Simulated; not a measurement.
## Al under a change: biaxial strain −1.81 %, plane normal [111], relaxed out of plane

The reference is Al in the fcc (Cu type) structure (space group Fm-3m, No. 225; a = 4.041 Å; relaxed with 0.1 eV smearing). Axes: x, y, z lie along the cube axes.

Now apply this change: compressive biaxial strain of 1.81 % in the plane normal to [111], as in epitaxy on a mismatched substrate; the out-of-plane cell vector and the atoms relax.

Calculations: PBE (PAW; 420 eV plane waves; no SOC), earlier PAW set. Settings: 28×28×28 k-points, 0.1 eV Fermi–Dirac smearing.

* **Volume per atom**: 16.19 Å³ (base 16.49 Å³)
* **Space group**: R-3m (No. 166) (base Fm-3m (No. 225))
* **Energy relative to the base (free energy F)**: +4.2 meV/atom
* **Band gap**: zero (base zero)
* **Out-of-plane strain**: +1.81 %
* **Ratio −ε⊥/ε∥**: 1.00
* **Mean in-plane stress (compression positive)**: +2.5 GPa

Final structure (turned so that z lies along the plane normal):

```xyz
1
Lattice="2.8055 0.0000 0.0000 1.4028 2.4297 0.0000 1.4028 -0.8099 2.3751" Properties=species:S:1:pos:R:3 pbc="T T T"
Al     0.0000     0.0000     0.0000
```

No phonon test of stability was made.
